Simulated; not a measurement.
OH on the 1x1 (10-10) surface of wurtzite ZnO (cut with top plane O + Zn), one in a 2x1 cell, started at the site 'top Zn'

Calculation: r2SCAN, at the PBE geometry and the start's symmetry (plane waves to 500 eV, PAW).

Model: 34-atom slab, 9.4 Å thick at the start under the adsorbate (thin: gaps and levels are the slab's own), 3x4x1 mesh, Fermi-Dirac 0.01 eV, dipole correction, single point; no symmetry held, on the structure that PBE left; spin-polarised, ending with about 0.9 μB a cell, a value that depends on the mesh; orders that need a larger cell were not tried, no spin-orbit, no U, no dispersion correction. The slab shows no gap on its mesh. The program's check for a lower electronic state was not made. At the end it is bonded to 2 Zn. In PBE it is, or lies within 0.03 eV of, the lowest of the starts that converged; the order may differ at this level.

| Quantity | Result |
|---|---|
| adsorption energy against H2O(g) − ½ H2(g) at the same level | 1.35 eV |
| work function of the top face | 6.16 eV |
| change of the step from the bottom to the top vacuum level, against the clean slab | 0.19 eV |
| height of the binding atom over the mean of the host atoms within 0.3 Å of the top one | 1.467 Å |
| nearest host atoms of the binding atom | Zn at 2.04 Å, Zn at 2.05 Å, O at 2.61 Å |
| note | the adsorbate left its starting site by 1.7 Å |
| cost | very roughly 19 core-minutes |

A negative adsorption energy means that the adsorbate is more stable on the surface than in its reference.
